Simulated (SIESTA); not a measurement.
Input and output of a self-consistent single point for LiNbFeO4 (C2/m, 14 atoms in the cell) (SIESTA).

Level of theory: SIESTA with GGA PBEsol, numerical atomic orbitals DZP, PseudoDojo PBEsol standard norm-conserving potentials (rewritten from UPF to PSML).

```
LiNbFeO4
1.0
    5.28382    -3.02553     0.00000
    5.28382     3.02553     0.00000
   -3.47334     0.00000     4.96396
Li Nb Fe O
2 2 2 8
Direct
  0.39274   0.39274   0.14275
  0.60726   0.60726   0.85725
  0.50000   0.00000   0.50000
  0.00000   0.50000   0.50000
  0.00000   0.00000   0.50000
  0.00000   0.00000   0.00000
  0.25530   0.79632   0.27559
  0.74470   0.20368   0.72441
  0.20368   0.74470   0.72441
  0.79632   0.25530   0.27559
  0.25506   0.25506   0.28758
  0.74494   0.74494   0.71242
  0.25506   0.25506   0.72257
  0.74494   0.74494   0.27743
```

Reference input (self-consistent single point, DFT, GGA PBEsol+U, numerical atomic orbitals DZP, PseudoDojo PBEsol standard norm-conserving potentials (rewritten from UPF to PSML)): XC.functional = GGA; XC.authors = PBEsol; potentials = PseudoDojo PBEsol standard; PAO.BasisSize = DZP; PAO.EnergyShift = 0.005 Ry; MeshCutoff = 400 Ry; kgrid.MonkhorstPack = 5 5 5; OccupationFunction = FD; ElectronicTemperature = 10 meV; Spin = polarized; DFTU.ProjectorGenerationMethod = 2; DFTU.CutoffNorm = 0.9. This run's input differs from it in these lines:

```diff
@@ -49,28 +49,2 @@
 ElectronicTemperature        10.0 meV
-Spin                         polarized
-%block DM.InitSpin
-  1 +0.00
-  2 +0.00
-  3 +0.00
-  4 +0.00
-  5 +4.00
-  6 +4.00
-  7 +0.00
-  8 +0.00
-  9 +0.00
-  10 +0.00
-  11 +0.00
-  12 +0.00
-  13 +0.00
-  14 +0.00
-%endblock DM.InitSpin
-DFTU.ProjectorGenerationMethod 2
-DFTU.CutoffNorm              0.9
-DFTU.FirstIteration          true
-%block DFTU.proj
-  Fe 1
-  n=3 2
-  5.30 0.00
-  0.00 0.00
-%endblock DFTU.proj
```

Log, with long lists cut:

```
        iscf     Eharris(eV)        E_KS(eV)     FreeEng(eV)     dDmax    Ef(eV) dHmax(eV)
   scf:    1   -14018.079037   -14136.359845   -14136.359865  1.462616 -3.358446 17.770792
   scf:    2   -14182.503962   -14161.758018   -14161.758019  0.101794 -4.360544 13.986255
   scf:    3   -14189.567772   -14182.018893   -14182.018893  0.276837 -5.306106  4.487491
   scf:    4   -14179.403948   -14182.348319   -14182.351442  0.089460 -4.939048  5.570482
   scf:    5   -14183.873950   -14183.525635   -14183.525758  0.064658 -5.172591  1.117078
   [... 12 lines left out ...]
   scf:   18   -14183.628591   -14183.628590   -14183.628798  0.000099 -5.304898  0.001040
   scf:   19   -14183.628591   -14183.628590   -14183.628798  0.000106 -5.304854  0.000751
   scf:   20   -14183.628590   -14183.628590   -14183.628798  0.000058 -5.304776  0.000277
   scf:   21   -14183.628590   -14183.628590   -14183.628798  0.000010 -5.304785  0.000090
SCF Convergence by DM+H criterion
max |DM_out - DM_in|         :     0.0000097646
max |H_out - H_in|      (eV) :     0.0000900060
SCF cycle converged after 21 iterations

Using DM_out to compute the final energy and forces

siesta: E_KS(eV) =           -14183.6286

siesta: E_KS - E_eggbox =    -14183.6286

siesta: Atomic forces (eV/Ang):
     1   -0.131327    0.000000   -0.094172
     2    0.131327   -0.000000    0.094172
     3   -0.000000    0.000000    0.000000
     4   -0.000000   -0.000000    0.000000
     5   -0.000000   -0.000000   -0.000000
     6   -0.000000   -0.000000   -0.000000
     7   -1.684194    1.138589   -1.165456
     8    1.684194   -1.138589    1.165456
     9    1.684194    1.138589    1.165456
    10   -1.684194   -1.138589   -1.165456
    11    0.203849   -0.000000   -1.701465
   [... lines left out ...]
siesta: FreeEng =    -14183.628798
siesta: Cell volume =        158.711340 Ang**3
siesta:         -22.95892706        -92.63136428  kBar
   [... lines left out ...]
     3     1.411792   11.588208  Nb
     4     1.411793   11.588207  Nb
     5     0.996781   15.003219  Fe
     6     0.997492   15.002508  Fe
     7    -0.697947    6.697947  O
     8    -0.697947    6.697947  O
     9    -0.697947    6.697947  O
    10    -0.697947    6.697947  O
    11    -0.664898    6.664898  O
    12    -0.664898    6.664898  O
    13    -0.664905    6.664905  O
    14    -0.664905    6.664905  O
 Total     0.000000
```

The run converged in 21 iterations. Against the reference run the pressure goes from 8.70 to -2.30 GPa, the largest force goes from 1.067 to 2.343 eV/Å, the gap on the mesh goes from 0.187 to 0.080 eV and the net moment of 0.57 μB/atom is absent without spin.

The starting cell comes from a database of computed structures (which also holds hypothetical and non-ambient phases and stackings), without a prior relaxation at this level. Its lattice was rescaled by a random factor within 2.5 % of one. Spin polarisation is off, so the ferromagnetic high-spin state of the reference run cannot be reached. The Hubbard U on Fe is dropped as well, so the changes cannot be put down to spin alone. Values carry the incompleteness of an atom-centred basis. Forces in this geometry exceed 1 eV/Å.

Cost on one core of a shared machine: roughly 3 min.
